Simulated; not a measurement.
# Effect of biaxial strain +2.50 %, plane normal [111], relaxed out of plane on KCl

The parent structure is KCl in the rock salt structure (space group Fm-3m, No. 225; a = 6.3814 Å). Axes: x, y, z lie along the cube axes.

It is then changed as follows: tensile biaxial strain of 2.50 % in the plane normal to [111], as in epitaxy on a mismatched substrate; the out-of-plane cell vector and the atoms relax.

Level of theory: PBE/PAW, no spin-orbit coupling. k-mesh 9×9×9 (Γ-centred); smearing 0.05 eV (Fermi–Dirac).

- Volume per atom: 33.31 Å³ (base 32.48 Å³)
- Space group: R-3m (No. 166) (base Fm-3m (No. 225))
- Energy relative to the base (free energy F): +3.1 meV/atom
- Pressure (mean of the normal stresses, compression positive): -0.40 GPa (base 0.00 GPa)
- Band gap: 4.90 eV (base 5.05 eV)
- Gap character: direct at Γ (base direct at Γ)
- Electron mass: 0.46 mₑ (at Γ) (base 0.45 mₑ (at Γ))
- Valence-band top at Γ (three highest levels, from the VBM): 0.00, -0.08, -0.08 eV (base 0.00, 0.00, 0.00 eV)
- Out-of-plane strain: -2.40 %
- Ratio −ε⊥/ε∥: 0.96

Final structure (turned so that z lies along the plane normal):

```
KCl
1.0
    4.62517     0.00000     0.00000
    2.31258     4.00551     0.00000
    2.31258    -1.33517     3.59589
K Cl
1 1
Direct
  0.00000   0.00000   0.00000
  0.00000   0.50000   0.50000
```

Effective masses come from finite differences of ±0.01 Å⁻¹. Whether these cells are dynamically stable was not tested. Labels are those of the standard path for the cell's own space group.
